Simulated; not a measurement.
Base system: MgTe in the zinc blende structure (space group F-43m, No. 216; a = 6.439 Å). Axes: x, y, z lie along the cube axes.

The values are results of PBEsol (PAW; 420 eV plane waves; scalar-relativistic without spin-orbit coupling), not measurements.

Base values:

```
Property      Value
--------  ---------
Band gap    2.35 eV
Pressure  -0.1 kbar
```

One thing is altered: compressive biaxial strain of 2.50 % in the plane normal to [111], as in epitaxy on a mismatched substrate; the out-of-plane cell vector and the atoms relax.

Question: Estimate the effect on the band gap.

Answer: The band gap drops by 0.025 eV (2.35 eV → 2.32 eV).

Question: Estimate the effect on the pressure.

Answer: The pressure (mean of the normal stresses, compression positive) grows by 10.8 kbar, from -0.1 kbar to 10.7 kbar.

Spin-orbit coupling, missing from the scalar runs, can matter with Te. No phonon test of stability was made.
